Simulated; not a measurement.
Surface: Si(100) 2x1 dimer surface, one row of 4 dimers, 5 layers, bottom layer H-capped and fixed, every top atom capped by H; cell 7.7 x 15.3 Å; two neighbouring H replaced by OH; about 5 Å thick over the host's atoms, 24 atoms held; the lower dihydride is canted and the layers over it are shifted sideways by a few tenths of an Å, alike in all states. The numbers are results of PBE-D3(BJ) (plane waves to 420 eV, PAW), not measurements. Sampling: 2x1x1 k points. The slab states were run without spin polarisation. No spin-orbit coupling. Results hold for this slab, coverage and mesh. Barriers come from a climbing-image nudged elastic band between relaxed ends, or a saddle search from its top (force threshold 0.05 eV/Å), without zero-point or thermal terms. The saddle order is not shown. The ends were relaxed from one prepared geometry each.

Consider this step: H2O attacks the fragment of TMI (twice exchanged) and alkane forms. It starts from the surface left by an earlier step (the surface fragment of TMI exchanges a second ligand with a neighbouring O-H group), after CH4 has left. Bonds to break: In(a0)-C(a5), O(c0)-H(c1). Bonds to form or keep: In(a0)-O(c0), C(a5)-H(c1).

Relaxed start, atoms near the reaction:

```
atom    x (Å)   y (Å)   z (Å)
------  -----  ------  ------
H(30)   8.806   4.475   9.000
Si(32)  9.290   8.308   7.684
Si(34)  4.125   8.311   7.702
Si(36)  8.728  10.202   6.381
Si(38)  4.685  10.198   6.382
H(60)   8.820  12.122   8.993
H(61)   4.595  12.121   8.993
O(62)   4.906   8.297   9.153
O(64)   8.466   8.283   9.120
In(a0)  6.659   9.084   9.829
C(a5)   6.757  10.890  10.992
H(a6)   5.950  10.884  11.732
H(a7)   7.735  10.945  11.481
H(a8)   6.632  11.742  10.316
O(c0)   7.301   7.224  11.155
H(c1)   7.683   7.392  12.032
H(c2)   8.070   7.199  10.519
```

Task: What does the calculation give for this step?

Result: Barrier 1.38 eV forward and 1.13 eV back, reaction energy +0.25 eV.

Task: How long are the bonds that change, at the top of the path?

Result: 
```csv
pair,start (Å),top (Å),end (Å)
In(a0)-C(a5),2.15,2.40,2.99
In(a0)-O(c0),2.37,2.16,2.00
C(a5)-H(c1),3.77,1.40,1.10
O(c0)-H(c1),0.97,1.29,3.04
```

Here TMI is trimethylindium.
